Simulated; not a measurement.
Mg2Sn: pressure series

Base system: Mg2Sn (space group Fm-3m, No. 225; a = 6.7614 Å).

Cell and atoms are relaxed at each pressure.

Method: r2SCAN (plane waves to 500 eV, PAW, no spin-orbit coupling).

```csv
P (GPa),V (Å³/atom)
-2.00,27.033
-1.00,26.359
0.89,25.283
2.09,24.710
4.50,23.718
8.98,22.279
15.00,20.840
22.51,19.504
```

Question: Fit a third-order Birch–Murnaghan equation of state.

Answer: Least squares on P(V) = (3B₀/2)[(V₀/V)^(7/3) − (V₀/V)^(5/3)]·[1 + (3/4)(B₀′ − 4)((V₀/V)^(2/3) − 1)] gives V₀ = 25.76 Å³/atom, B₀ = 46 GPa and B₀′ = 4.0.

Between the base and pressure 4.5 GPa the gap moves from 0.20 eV to 0.33 eV, a mean slope of 30 meV/GPa.

Load acts through the strain it causes; cell and atoms are relaxed under it. Stability against distortions was not tested. Competing high-pressure phases were not computed.

The program is an electronic-structure code.
